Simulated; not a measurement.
Terminations of the (111) surface of fcc Rh, measured from the surface 'clean 1x1'. Atoms come from or go to: Au: fcc Au, Co: hcp Co, ferromagnetic, Fe: bcc Fe, ferromagnetic, Mo: bcc Mo, Pt: fcc Pt, Re: hcp Re, Rh: fcc Rh, Sb: rhombohedral Sb, Si: silicon, Sn: beta tin, W: bcc W. ΔE is the energy of forming the row's surface from that one (negative: more stable at these reservoirs); the vacuum level's shift is aligned on the shared bottom. No zero-point or thermal terms. These are constructed structures in small cells; real faces may alloy, dewet or reconstruct in larger ones, and not all known structures of the face are among them. Slabs of about 11 Å, Fermi-Dirac smearing of 0.1 eV. Bottom of the slabs: a bare face, its two planes held. Relaxed from the named starts with such symmetry as they have, on meshes of like density; energies extrapolated to zero smearing; spin only where a row says so; no spin-orbit coupling, no U. Brackets mark spin-polarised runs, whose order is one that fits the cell. A dash marks a value that is undefined for that row (no clear gap, or no work function of a gapped slab) or was not read reliably on its mesh.

All values below come from PBE (plane waves to 420 eV, PAW).

| surface | atoms added per 1x1 | ΔE per 1x1 (eV) | shift of the vacuum level (eV) | work function (eV) |
|---|---|---|---|---|
| a pseudomorphic layer of W in the other hollow | +1 W | ___ | 0.28 | 5.44 |
| a pseudomorphic layer of Sn in the host's stacking | +1 Sn | 0.55 | -1.50 | 3.66 |
| a pseudomorphic layer of Si in the host's stacking | +1 Si | -0.71 | -0.16 | 5.00 |
| a layer of Au in place of the second plane | +1 Au, -1 Rh | 0.58 | 0.28 | 5.42 |
| a pseudomorphic layer of Fe in the host's stacking [spin, 3.0 μB a cell] | +1 Fe | 0.20 | -0.63 | 4.52 |
| a layer of Re in place of the second plane | +1 Re, -1 Rh | ___ | -0.64 | 4.48 |
| a pseudomorphic layer of Mo in the host's stacking | +1 Mo | ___ | 0.01 | 5.17 |
| one added row of Rh in 4 | +0.25 Rh | ___ | -0.59 | 4.56 |
| a layer of Pt in place of the third plane | +1 Pt, -1 Rh | 0.01 | 0.08 | 5.18 |
| a pseudomorphic layer of Mo in the other hollow | +1 Mo | 0.20 | 0.01 | 5.17 |
| (√3x√3)R30° layer of Sb, one a cell, on the site that continues the host's stacking | +0.333 Sb | -0.59 | -0.77 | 4.38 |
| a layer of Co in place of the third plane [spin, 1.6 μB a cell] | +1 Co, -1 Rh | 0.20 | 0.02 | 5.17 |

Complete the blanks.


- a pseudomorphic layer of W in the other hollow, ΔE per 1x1 (eV): 0.37
- a layer of Re in place of the second plane, ΔE per 1x1 (eV): -0.41
- a pseudomorphic layer of Mo in the host's stacking, ΔE per 1x1 (eV): 0.27
- one added row of Rh in 4, ΔE per 1x1 (eV): 0.22
